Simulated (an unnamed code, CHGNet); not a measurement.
For Si (P6₃/mmc, No. 194, 4 atoms in the cell; start mp-165; another form than the element's usual one), the machine-learned potential CHGNet 0.3.0 (trained on PBE and PBE+U data) gives:

| Item | Value |
|---|---|
| lattice constant a | 3.857 Å |
| lattice parameter c | 6.309 Å |

Question: What does r²SCAN (unnamed code, PAW) give for the same quantities?

Answer: 
- lattice constant a: 3.832 Å (decreases by 0.6 %)
- lattice parameter c: 6.342 Å (grows by 0.5 %)

Changes are worked out from the printed values.

Unless a cell is named, each level is at its own relaxed cell (CHGNet 0.3.0 20.32, r²SCAN 20.16 Å³/atom).

Caveats: the relaxation could not lower the start's symmetry, so the cell can be a saddle point above a distorted one (CHGNet 0.3.0). The unnamed code's density-functional and Hartree–Fock values are scalar-relativistic unless marked +SOC, with PAW data made under PBE.

A start named mp-… is a Materials Project structure, which need not be a measured phase.
